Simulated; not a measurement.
Consider SrCl2 in the fluorite structure (space group Fm-3m, No. 225; a = 7.041 Å). Axes: x, y, z lie along the cube axes.

Computed with PBE (PAW, without spin-orbit coupling).

It is then changed as follows: the cell is scaled by 1.0250 in all directions, atoms relaxed at fixed cell.

Predict the stress tensor and what it implies for the stiffness.

Stress of the strained cell less that of the base (GPa, compression positive):
```
  -2.11    0.00    0.00
   0.00   -2.11    0.00
   0.00    0.00   -2.11
```

Then B = −ΔP/(ΔV/V₀) with ΔV/V₀ = 0.0769 gives secant stiffness values (nonlinear terms included at this strain): B ≈ 27 GPa.

As a check, the harmonic strain energy −½ V₀ Δσ:ε is 14 meV/atom; the computed energy rise is 16 meV/atom.

Stability against distortions was not tested.
